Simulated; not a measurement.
(Ga,In)P: Ga5In3P8

A 32-atom cell of (Ga,In)P started in the zinc blende structure, site fractions Ga 0.625, In 0.375, short-range order -0.07 in the first shell of the mixed sites (0 is random, a negative value favours unlike neighbours), space group Cm at the end.

The mixing enthalpy is taken against the end members in the zinc blende type, relaxed in the same cell and mesh.

Method: PBE (plane waves to 420 eV, PAW). Spin–orbit coupling is left out; PBE gaps are too small against experiment. Its k-point mesh 3×3×3, Fermi–Dirac width 0.01 eV.

- volume per atom: 22.84 Å³
- Ga–P bonds: 2.405 Å on average, from 2.371 to 2.436 (40)
- In–P bonds: 2.551 Å on average, from 2.526 to 2.575 (24)
- mixing enthalpy per site of the mixed sublattice: 38 meV
- departure of the mean lattice parameter from Vegard's line: under 0.15 %, inside the noise of the relaxations
- PBE gap over the mesh and listed points off it: 0.98 eV

```xyz
32
Lattice="-5.6756 5.6724 5.6756 5.6709 -5.6743 5.6729 5.6775 5.6763 -5.6775" Properties=species:S:1:pos:R:3 pbc="T T T"
In     5.6186     2.7879    -2.7826
Ga     5.6705    -0.0049     0.0045
Ga     5.7183    -2.8466     2.8282
Ga     2.7986     5.6728    -2.7949
In    -0.0065     0.0536    -0.0514
Ga     2.8312     2.8743     0.0047
In     2.8874     0.0536     2.8425
Ga     5.6807     2.8277     2.7886
In     2.8376    -2.8413     5.7195
Ga     0.0575     5.6301     0.0041
Ga     0.0005     2.8979     2.8355
Ga     2.8319     5.6301     2.7785
Ga    -0.0467    -0.0035     5.7149
In     2.7893     2.8331     5.6692
Ga    -2.8441     5.6675     2.8410
In    -2.7926     2.7927     5.6286
P      1.3510    -1.3359     4.3396
P      7.0280     1.3377     1.4787
P      1.4318     4.2293    -1.4116
P     -1.3238     1.3419     4.1597
P      1.4185     1.5967     1.4174
P      4.2476     4.2293     1.4041
P      4.4373     1.4455     4.2973
P     -4.2510     4.2304     4.1098
P     -1.3544     4.3429     1.4800
P      1.4282     6.9701     1.4078
P      1.3559     4.3429     4.1904
P      4.2096    -4.2288     4.0715
P      1.3526     1.3358     7.1565
P      4.1739     4.3404    -4.1926
P      4.1357     1.3307    -1.2998
P      4.4017    -1.4419     1.4113
```
